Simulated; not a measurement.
Ti on the 1x1 (111) surface of fcc Ag, one in a 2x2 cell, started at the site 'hollow Ag-Ag-Ag over Ag at depth 4.7 Å'

Level of theory: PBE (plane waves to 420 eV, PAW).

Slab: 17 atoms, 7.1 Å thick at the start under the adsorbate (thin: gaps and levels are the slab's own); k 6x6x1, smearing 0.1 eV, dipole-corrected; 8 atoms held, the rest relaxed; symmetry of the start imposed; spin-polarised, no spin-orbit, no U, no dispersion correction. At the end it is bonded to 3 Ag. In PBE it is, or lies within 0.03 eV of, the lowest of the starts that converged.

The adsorption energy against an atom of hcp Ti comes out as 65.5 kcal/mol, the work function of the top face is 2.84 eV and the change of the work function is -1.60 eV. The change of the step from the bottom to the top vacuum level, against the clean slab is -1.57 eV and the energy released by relaxation is 0.51 eV (this depends on the chosen start, in which Ti sat about 0.6 Å higher than at the end). The height of the binding atom over the mean of the four Ag atoms of the top layer is 1.983 Å and the magnetic moment of the cell is 2.56 μB. The nearest host atoms of the binding atom is Ag at 2.69 Å, Ag at 2.69 Å, Ag at 2.69 Å, the largest move of a host atom is 0.29 Å and the cost comes out as very roughly 22 core-minutes.

A negative adsorption energy means that the adsorbate is more stable on the surface than in its reference.
